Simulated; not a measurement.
# BaZrO3: response to strain

The parent structure is BaZrO$_{3}$ in the cubic perovskite structure (space group Pm-3m, No. 221).

```
BaZrO3
1.0
    4.22716     0.00000     0.00000
    0.00000     4.22716     0.00000
    0.00000     0.00000     4.22716
Ba Zr O
1 1 3
Cartesian
  0.00000   0.00000   0.00000
  2.11358   2.11358   2.11358
  2.11358   0.00000   2.11358
  0.00000   2.11358   2.11358
  2.11358   2.11358   0.00000
```

Cartesian axes are those of the cell as printed.

Strains are applied to the cell and any free atomic positions relax.

The values are results of DFT with PBE, PAW potentials and a 420 eV plane-wave cutoff, scalar-relativistic without spin-orbit coupling, not measurements.

```tsv
variant	band gap	smallest direct gap	electron mass
base	3.18 eV	3.40 eV	–
uniaxial strain ε_zz = −3.00 %	3.14 eV	3.30 eV	2.5 mₑ along z, 0.36 mₑ across (at Γ)
uniaxial strain ε_zz = −2.40 %	3.15 eV	3.33 eV	2.6 mₑ along z, 0.36 mₑ across (at Γ)
uniaxial strain ε_zz = −1.20 %	3.17 eV	3.37 eV	2.7 mₑ along z, 0.36 mₑ across (at Γ)
uniaxial strain ε_zz = −0.60 %	3.17 eV	3.39 eV	2.8 mₑ along z, 0.36 mₑ across (at Γ)
```

Masses are band curvatures over ±0.01 Å⁻¹ around the edge. No phonon test of stability was made.
